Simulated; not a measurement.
Abridged output:

```
Relaxation: its limit of steps is 50 (relax.max_steps)
Pseudopotential: In, paw, valence charge 13
Pseudopotential: P, paw, valence charge 5
Crystal: 2 atoms, lattice volume = 51.922 Å³
Basis set: ecut = 420 eV, 983 PW (Γ), exchange–correlation on 60×60×60 points (8 copies of the dense FFT grid, shifted against one another)
Bands: 13, of which v1, the nominal top of the filled ones, is band 9 counted from 1 (8 counted from 0)
Symmetry: 6 space group operations
k-points: 116 of 1000 (time reversal used)
Functional: x = pbe(κ = 0.804, μ = 0.2195149727645171), c = pbe(β = 0.06672455060314922)
SCF iter   1: F=—  HF=-6354.002134 eV  |F-HF|=—  |Δ(HF+E_count)|=         —  Δρ=1.96e-3  dr2=4.40e-3  ethr=1.77e-3  ⟨swp⟩=6.3  Hψ=10063  notcnv=0
SCF iter   2: F=—  HF=-6354.000019 eV  |F-HF|=—  |Δ(HF+E_count)|=   2.12e-3  Δρ=1.17e-3  dr2=7.20e-4  ethr=2.44e-5  ⟨swp⟩=2.0  Hψ=3803  notcnv=0
SCF 1 converged in 6 iterations: F = -6353.999892 eV  dr2 = 1.87e-8
relax step   1: F+E_penalty+E_count = -6353.99989173 eV  Δ(F+E_penalty+E_count) = +0.000e0 eV  max|allowed force component| = 1.531e-1 eV/Å  Δτ_max = 0.0000 Å  P = +1.212 GPa  Ω = 51.922 Å³  fix = [a, b, gamma]  reactions: a +2.007, b +2.007 GPa  (6 SCF iters, dr2 threshold 1.00e-7 eV, accepted)
[... steps on the carried basis left out ...]
relax step   3: F+E_penalty+E_count = -6354.00154120 eV  Δ(F+E_penalty+E_count) = -3.643e-5 eV  max|allowed force component| = 5.854e-4 eV/Å  Δτ_max = 0.0016 Å  P = +1.121 GPa  Ω = 51.963 Å³  energy of the carried Pulay correction = -9.229e-6 eV  fix = [a, b, gamma]  reactions: a +1.679, b +1.679 GPa  (4 SCF iters, dr2 threshold 1.95e-8 eV, accepted)
Crystal: 2 atoms, lattice volume = 51.963 Å³
SCF iter   1: F=—  HF=-6354.001549 eV  |F-HF|=—  |Δ(HF+E_count)|=         —  Δρ=4.55e-6  dr2=4.54e-9  ethr=1.19e-6  ⟨swp⟩=3.3  Hψ=13837  notcnv=0
SCF iter   2: F=—  HF=-6354.001551 eV  |F-HF|=—  |Δ(HF+E_count)|=   1.71e-6  Δρ=2.84e-6  dr2=2.31e-9  ethr=2.52e-11  ⟨swp⟩=3.7  Hψ=3633  notcnv=0
SCF 4 converged in 7 iterations: F = -6354.001551 eV  dr2 = 9.24e-15
SCF converged after 7 iterations
Free energy (F): -6354.001551 eV
Internal energy: -6354.001533 eV  (E = F + TS)
E sigma→0 (E₀):  -6354.001542 eV
Entropy (-TS):   -0.000018 eV (-0.009 meV/atom)
Fermi energy:    6.917237 eV
--- Forces (eV/Å), atoms counted from 1 ---
  atom   1  In    -0.00000000     0.00000000     0.00058196
  atom   2  P      0.00000000    -0.00000000    -0.00058197
--- Stress (GPa, compression-positive) ---
        1.679163      -0.000000       0.000000
        0.000000       1.679163      -0.000000
        0.000000      -0.000000       0.003800
  P = ⅓ Tr σ = 1.1207 GPa (11.207 kbar)
--- Relaxed structure (3 steps of the walk, 3 accepted, 1 SCFs on fresh bases) ---
  cell:  # Å, volume = 51.9630 Å³
    - [4.161341243773019, -1.6485856565340196e-41, -1.633581659862512e-34]
    - [2.0806706218865094, 3.603827230923366, -1.73484057781667e-11]
    - [2.0806706218865094, -1.2012757436244423, 3.464947643900919]
  atoms:
    - { symbol: In, position: [-0.002114330268753072, 0.0010571651343765358, 0.003171495403129608] }
    - { symbol: P, position: [0.5021143302687532, 0.24894283486562338, 0.7468285045968702] }
```

Q: What was computed, and what are the main results?

A: InP, 2 atoms in the cell, with PBE, no SOC. The last SCF converged to F = -6354.001551 eV, or -3177.0008 eV per atom, at a pressure of 1.12 GPa. The total energy compares only with runs of the same code, potentials and settings.

The cells carry an imposed strain or load. Whether these cells are dynamically stable was not tested. The cell was made from InP in the zinc blende structure (space group F-43m, No. 216) by this change: biaxial strain −1.25 %, plane normal [111], relaxed out of plane.

Keys are those of the program.
